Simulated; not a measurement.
```xyz
24
Lattice="4.2374 0.0000 0.0000 -2.1187 3.6697 0.0000 0.0000 0.0000 41.5186" Properties=species:S:1:pos:R:3 pbc="T T T"
Hg     0.0000     0.0000    -0.0008
S      0.0000     0.0000     2.5995
Hg     0.0000     4.8929     3.4594
S      0.0000     4.8929     6.0558
Hg     0.0000     2.4464     6.9167
S      0.0000     2.4464     9.5141
Hg     0.0000     0.0000    10.3762
S      0.0000     0.0000    12.9774
Hg     0.0000     2.4464    13.8387
S      0.0000     2.4464    16.4391
Hg     0.0000     0.0000    17.2990
S      0.0000     0.0000    19.8954
Hg     0.0000     4.8929    20.7563
S      0.0000     4.8929    23.3537
Hg     0.0000     2.4464    24.2157
S      0.0000     2.4464    26.8169
Hg     0.0000     4.8929    27.6783
S      0.0000     4.8929    30.2786
Hg     0.0000     2.4464    31.1385
S      0.0000     2.4464    33.7349
Hg     0.0000     0.0000    34.5958
S      0.0000     0.0000    37.1932
Hg     0.0000     4.8929    38.0553
S      0.0000     4.8929    40.6565
```

Level of theory: PBE (plane waves to 420 eV, PAW). Scalar-relativistic, without spin–orbit coupling; with elements this heavy it can move edges by tenths of an eV. Its k-point mesh 12×12×2, Fermi–Dirac width 0.01 eV.

Which polytype is this, and how does it compare with the cubic form?

HgS 12R (hcch), stacking ACBABACBCBAC, hexagonality 50 %, space group R3m (a stacking that need not occur in nature); +1.5 meV/atom against 3C, layer spacing over a = 0.8165 (ideal 0.8165), PBE gap 0.00 eV.
